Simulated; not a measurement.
Here is the system:

```
CELL_PARAMETERS angstrom
      3.55118     0.00000     0.00000
     -1.77559     3.07541     0.00000
      0.00000     0.00000     5.69514
ATOMIC_POSITIONS crystal
  In 0.66667 0.33333 0.49977
  In 0.33333 0.66667 0.99977
  N  0.66667 0.33333 0.88023
  N  0.33333 0.66667 0.38023
```

Calculation: PBEsol, rigid bands (plane waves, PAW, scalar-relativistic). Condition of this run: biaxial stress xx = yy = -1 GPa (compression positive) (the target of the relaxation). How the cell was made: cell and atoms relaxed with PBEsol, then loaded as said.

Task: Is this a good metal at this level?

Result: No. The gap is practically nil (0.002 eV on the k-mesh), but r2SCAN opens one on the same cell, so the nearly missing gap may be the functional's error (that test had no spin-orbit coupling). N(E_F) = 0.0071 states/eV a cell at 300 K and the Drude plasma energy along the best axis is 0.200 eV, far under that of a simple or noble metal.

Spin-orbit coupling is left out; it can open or close a small gap.
